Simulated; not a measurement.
This concerns the reaction energy. Reaction: Sr(BC)3 (Pm-3n) + Y (hcp) → Sr (fcc) + Y(BC)3 (Pm-3n). Negative: the products are lower in energy.

Sr (fcc, Fm-3m), 1 atom in the cell, k-point mesh 18×18×18 on the run's own vectors. Conventional cell: a = 6.039 Å, b = 6.039 Å, c = 6.039 Å, α = 90.00°, β = 90.00°, γ = 90.00°.

Y(BC)3 (Pm-3n), 14 atoms in the cell; this is a structure built by hand that this text hasn't matched to a measured one, k-point mesh 8×8×8 on the run's own vectors.
```xyz
14
Lattice="4.8063 0.0000 0.0000 0.0000 4.8063 0.0000 0.0000 0.0000 4.8063" Properties=species:S:1:pos:R:3 pbc="T T T"
Y      0.0000     0.0000     0.0000
Y      2.4031     2.4031     2.4031
B      1.2016     2.4031     0.0000
B      3.6047     2.4031     0.0000
B      0.0000     1.2016     2.4031
B      0.0000     3.6047     2.4031
B      2.4031     0.0000     1.2016
B      2.4031     0.0000     3.6047
C      1.2016     0.0000     2.4031
C      3.6047     0.0000     2.4031
C      2.4031     1.2016     0.0000
C      2.4031     3.6047     0.0000
C      0.0000     2.4031     1.2016
C      0.0000     2.4031     3.6047
```

Sr(BC)3 (Pm-3n), 14 atoms in the cell; this is a structure built by hand that this text hasn't matched to a measured one, k-point mesh 8×8×8 on the run's own vectors.
```
CELL_PARAMETERS angstrom
      4.87936     0.00000     0.00000
      0.00000     4.87936     0.00000
      0.00000     0.00000     4.87936
ATOMIC_POSITIONS crystal
  Sr 0.00000 0.00000 0.00000
  Sr 0.50000 0.50000 0.50000
  B  0.25000 0.50000 0.00000
  B  0.75000 0.50000 0.00000
  B  0.00000 0.25000 0.50000
  B  0.00000 0.75000 0.50000
  B  0.50000 0.00000 0.25000
  B  0.50000 0.00000 0.75000
  C  0.25000 0.00000 0.50000
  C  0.75000 0.00000 0.50000
  C  0.50000 0.25000 0.00000
  C  0.50000 0.75000 0.00000
  C  0.00000 0.50000 0.25000
  C  0.00000 0.50000 0.75000
```

Y (hcp, P6₃/mmc), 2 atoms in the cell, k-point mesh 24×24×10 on the run's own vectors. Conventional cell: a = 3.6523 Å, b = 3.6523 Å, c = 5.6999 Å, α = 90.00°, β = 90.00°, γ = 120.00°.

All numbers come from an electronic-structure code, plane waves with PAW, the program's default PAW set, cutoff 420 eV, 500 eV for r2SCAN. The structures are at rest with PBE; other levels are single points on them. Neutral cells; Fermi-Dirac smearing of at most 0.10 eV in the solids, energies taken to zero width. The lattices are those relaxed with PBE, so at other levels the solids can be strained, which adds to the spread. A dispersion term (D3(BJ), or D4 for r2SCAN) was computed beside these levels and is taken off wherever the name lacks it. No zero-point or thermal terms. Cells are local rest points, mostly with their start's symmetry.

### Question
Estimate the value that PBE returns for this input.

### Answer
-1.05 eV, for Sr(BC)3 (Pm-3n) + Y (hcp) → Sr (fcc) + Y(BC)3 (Pm-3n).

### Question
What do the other levels give, and how wide is the spread?

### Answer
```
Level   value (eV)  less PBE
------  ----------  --------
r2SCAN       -1.06     -0.01
```

The levels shown span only 0.01 eV, too little to tell them apart.
